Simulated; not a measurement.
Start of a relaxation of MoSe2 on diamond(111):H-slab (MoSe2 trigonal-prismatic (1H); layers strained to one cell):

```xyz
82
Lattice="6.6635 0.0000 0.0000 -3.3317 5.7708 0.0000 0.0000 0.0000 32.6790" Properties=species:S:1:pos:R:3 pbc="T T T"
C      0.4760     1.3740    10.1000
C      0.0000     3.8472    10.1000
C      2.8558     0.5496    10.1000
C      2.3798     3.0228    10.1000
C      1.9039     5.4960    10.1000
C      4.7596     2.1984    10.1000
C     -2.3798     4.6716    10.1000
C      1.4279     0.2748    10.6048
C      0.9519     2.7480    10.6048
C      0.4760     5.2212    10.6048
C      3.3317     1.9236    10.6048
C      2.8558     4.3968    10.6048
C      5.7116     1.0992    10.6048
C     -1.4279     3.5724    10.6048
C      1.4279     0.2748    12.1448
C      0.9519     2.7480    12.1448
C      0.4760     5.2212    12.1448
C      3.3317     1.9236    12.1448
C      2.8558     4.3968    12.1448
C      5.7116     1.0992    12.1448
C     -1.4279     3.5724    12.1448
C      0.0000     0.0000    12.6496
C     -0.4760     2.4732    12.6496
C     -0.9519     4.9464    12.6496
C      1.9039     1.6488    12.6496
C      1.4279     4.1220    12.6496
C      4.2837     0.8244    12.6496
C      3.8077     3.2976    12.6496
C      0.0000     0.0000    14.1896
C     -0.4760     2.4732    14.1896
C     -0.9519     4.9464    14.1896
C      1.9039     1.6488    14.1896
C      1.4279     4.1220    14.1896
C      4.2837     0.8244    14.1896
C      3.8077     3.2976    14.1896
C      0.4760     1.3740    14.6944
C      0.0000     3.8472    14.6944
C      2.8558     0.5496    14.6944
C      2.3798     3.0228    14.6944
C      1.9039     5.4960    14.6944
C      4.7596     2.1984    14.6944
C     -2.3798     4.6716    14.6944
C      0.4760     1.3740    16.2344
C      0.0000     3.8472    16.2344
C      2.8558     0.5496    16.2344
C      2.3798     3.0228    16.2344
C      1.9039     5.4960    16.2344
C      4.7596     2.1984    16.2344
C     -2.3798     4.6716    16.2344
C      1.4279     0.2748    16.7392
C      0.9519     2.7480    16.7392
C      0.4760     5.2212    16.7392
C      3.3317     1.9236    16.7392
C      2.8558     4.3968    16.7392
C      5.7116     1.0992    16.7392
C     -1.4279     3.5724    16.7392
H      0.4760     1.3740     9.0000
H      0.0000     3.8472     9.0000
H      2.8558     0.5496     9.0000
H      2.3798     3.0228     9.0000
H      1.9039     5.4960     9.0000
H      4.7596     2.1984     9.0000
H     -2.3798     4.6716     9.0000
H      1.4279     0.2748    17.8392
H      0.9519     2.7480    17.8392
H      0.4760     5.2212    17.8392
H      3.3317     1.9236    17.8392
H      2.8558     4.3968    17.8392
H      5.7116     1.0992    17.8392
H     -1.4279     3.5724    17.8392
Se     3.3317     1.9236    20.3392
Se     1.6659     4.8090    20.3392
Se     0.0000     1.9236    20.3392
Se    -1.6659     4.8090    20.3392
Mo     1.6659     2.8854    22.0092
Mo     0.0000     5.7708    22.0092
Mo    -1.6659     2.8854    22.0092
Mo    -3.3317     5.7708    22.0092
Se     3.3317     1.9236    23.6792
Se     1.6659     4.8090    23.6792
Se     0.0000     1.9236    23.6792
Se    -1.6659     4.8090    23.6792
```

Calculation: PBE+D3(BJ) (plane waves to 420 eV, PAW). No spin–orbit coupling; the runs are not spin-polarised. Its k-point mesh 5×5×1, Fermi–Dirac width 0.01 eV. A dipole correction is on.

Held fixed: the whole cell; free forces relaxed under 0.02 eV/Å.

Question: What does it relax into, and how much energy is released?

Answer: The energy falls by 0.150 eV, and the end has space group P3, which the start had and the run cannot lower; the largest move of an atom within the cell is 0.154 Å (Se71).

```xyz
82
Lattice="6.6635 0.0000 0.0000 -3.3317 5.7708 0.0000 0.0000 0.0000 32.6790" Properties=species:S:1:pos:R:3 pbc="T T T"
C      0.4760     1.3740    10.0779
C      0.0000     3.8472    10.0778
C      2.8558     0.5496    10.0780
C      2.3798     3.0228    10.0780
C      1.9039     5.4960    10.0779
C      4.7597     2.1984    10.0780
C     -2.3798     4.6716    10.0779
C      1.4279     0.2748    10.5648
C      0.9519     2.7480    10.5647
C      0.4759     5.2212    10.5647
C      3.3317     1.9236    10.5648
C      2.8558     4.3968    10.5648
C      5.7116     1.0992    10.5648
C     -1.4279     3.5723    10.5647
C      1.4278     0.2747    12.1136
C      0.9519     2.7480    12.1134
C      0.4759     5.2212    12.1134
C      3.3317     1.9236    12.1136
C      2.8558     4.3968    12.1136
C      5.7116     1.0992    12.1136
C     -1.4279     3.5723    12.1134
C      0.0000     0.0000    12.6260
C     -0.4758     2.4732    12.6256
C     -0.9520     4.9462    12.6256
C      1.9037     1.6488    12.6257
C      1.4278     4.1221    12.6256
C      4.2837     0.8243    12.6257
C      3.8078     3.2977    12.6257
C      0.0000     0.0000    14.1680
C     -0.4758     2.4732    14.1673
C     -0.9520     4.9462    14.1673
C      1.9037     1.6488    14.1673
C      1.4278     4.1221    14.1673
C      4.2838     0.8242    14.1673
C      3.8078     3.2977    14.1673
C      0.4759     1.3741    14.6800
C      0.0000     3.8472    14.6797
C      2.8555     0.5492    14.6787
C      2.3796     3.0232    14.6787
C      1.9038     5.4958    14.6800
C      4.7601     2.1984    14.6787
C     -2.3797     4.6716    14.6800
C      0.4757     1.3743    16.2294
C      0.0000     3.8472    16.2291
C      2.8555     0.5498    16.2265
C      2.3801     3.0229    16.2265
C      1.9037     5.4956    16.2294
C      4.7596     2.1980    16.2265
C     -2.3794     4.6716    16.2294
C      1.4281     0.2759    16.7150
C      0.9530     2.7487    16.7150
C      0.4748     5.2217    16.7150
C      3.3317     1.9236    16.7097
C      2.8566     4.3961    16.7150
C      5.7105     1.0988    16.7150
C     -1.4278     3.5711    16.7150
H      0.4760     1.3739     8.9696
H      0.0000     3.8472     8.9695
H      2.8557     0.5497     8.9696
H      2.3799     3.0228     8.9696
H      1.9039     5.4960     8.9696
H      4.7596     2.1983     8.9696
H     -2.3799     4.6716     8.9696
H      1.4293     0.2778    17.8230
H      0.9554     2.7498    17.8229
H      0.4726     5.2233    17.8229
H      3.3317     1.9236    17.8150
H      2.8576     4.3941    17.8230
H      5.7083     1.0989    17.8230
H     -1.4280     3.5684    17.8229
Se     3.3317     1.9236    20.4934
Se     1.6653     4.8093    20.4870
Se     0.0006     1.9239    20.4870
Se    -1.6659     4.8083    20.4870
Mo     1.6654     2.8861    22.1456
Mo    -0.0004     5.7700    22.1456
Mo    -1.6650     2.8854    22.1456
Mo    -3.3317     5.7708    22.1440
Se     3.3317     1.9236    23.8031
Se     1.6662     4.8095    23.8025
Se     0.0003     1.9231    23.8025
Se    -1.6665     4.8089    23.8025
```
